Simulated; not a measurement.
**BaAg2GeS4, pressure series**

Consider BaAg2GeS4 (space group I-42m, No. 121; a = 6.7264 Å, c = 8.0504 Å).

Cell and atoms are relaxed at each pressure.

All numbers come from PBEsol (PAW, without spin-orbit coupling).

| case | band gap | smallest direct gap | width of the top valence band | volume per atom |
|---|---|---|---|---|
| base | 0.48 eV | 0.94 eV | 1.42 eV | 22.76 Å³ |
| pressure −2 GPa | 0.54 eV | 1.13 eV | 1.25 eV | 23.82 Å³ |
| pressure −1 GPa | 0.51 eV | 1.03 eV | 1.34 eV | 23.26 Å³ |
| pressure 0.3 GPa | 0.48 eV | 0.92 eV | 1.44 eV | 22.63 Å³ |
| pressure 0.7 GPa | 0.47 eV | 0.89 eV | 1.47 eV | 22.45 Å³ |
| pressure 1.5 GPa | 0.46 eV | 0.85 eV | 1.52 eV | 22.12 Å³ |
| pressure 3 GPa | 0.43 eV | 0.76 eV | 1.61 eV | 21.55 Å³ |
| pressure 5 GPa | 0.41 eV | 0.69 eV | 1.71 eV | 20.89 Å³ |
| pressure 7.5 GPa | 0.40 eV | 0.62 eV | 1.83 eV | 20.19 Å³ |
| pressure 10 GPa | 0.38 eV | 0.59 eV | 1.93 eV | 19.58 Å³ |

Load acts through the strain it causes; cell and atoms are relaxed under it. No phonon test of stability was made. No other phases were tried under pressure.
